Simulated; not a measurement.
Functionals compared on a Pt slab with (111) faces (7 atoms a cell, 7 planes), at the in-plane lattice given, in the program (plane waves, PAW). The structure was relaxed with PBE; the other rows are single points on it. Cutoff 420 eV (500 eV for r2SCAN).

End structure:

```xyz
7
Lattice="2.8072 0.0000 0.0000 1.4036 2.4311 0.0000 0.0000 0.0000 31.0000" Properties=species:S:1:pos:R:3 pbc="T T T"
Pt     0.0000     0.0000     7.9925
Pt     1.4036     0.8104    10.3038
Pt     2.8072     1.6207    12.5872
Pt     0.0000     0.0000    14.8762
Pt     1.4036     0.8104    17.1652
Pt     2.8072     1.6207    19.4487
Pt     0.0000     0.0000    21.7600
```

Set-up: 7 atoms; mesh 12x12x1; 0.1 eV smearing; dipole correction on; all atoms relaxed; start symmetry kept, larger cells not searched; no spin, no spin-orbit, no U.

```tsv
functional	work function of the top face (eV)	rough cost of the single point
PBE	5.67	–
r2SCAN	…	roughly 100 core-seconds
```

Task: Fill in the missing entries.

Result: 
- r2SCAN, work function of the top face (eV): 5.72

The program is a quantum-chemistry and plane-wave code.
